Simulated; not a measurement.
Model: wurtzite AlN(10-10), 3x2 cell, 3 double layers, lowest double layer fixed; cell 9.3 x 10.0 Å; about 6 Å thick over the host's atoms, 24 atoms held. The numbers are results of PBE-D3(BJ) (plane waves to 420 eV, PAW), not measurements. Sampling: 1x1x1 k points. The slab states were run without spin polarisation. A thicker slab, a larger cell or a denser mesh can move such energies by a tenth of an eV or more. No zero-point or entropy terms are included. Each state was relaxed from one prepared geometry.

One BH3 a cell is brought to wurtzite AlN(10-10). Relaxed result near the molecule:

```csv
atom,x (Å),y (Å),z (Å)
N(12),0.004,6.820,7.206
Al(14),1.510,7.449,6.409
N(15),1.558,9.322,6.344
N(24),3.114,11.778,7.231
Al(25),3.111,9.975,7.191
N(36),3.114,6.890,7.274
Al(37),3.114,5.079,7.009
Al(38),4.720,7.448,6.410
N(39),4.667,9.321,6.350
N(60),6.226,6.816,7.202
B(a0),3.137,7.598,8.688
H(a1),3.071,8.932,8.589
H(a2),2.146,7.398,9.356
H(a3),4.191,7.477,9.275
```

**Question.** What is the adsorption energy against the free BH3 and the slab before, and how much of it is dispersion?

**Answer.** -2.78 eV (negative: bound); the D3 term gives -0.32 eV of it. Bonds to the surface: Al(25)-H(a1) 1.74 Å, N(36)-B(a0) 1.58 Å.

Here BH3 is the monomer.
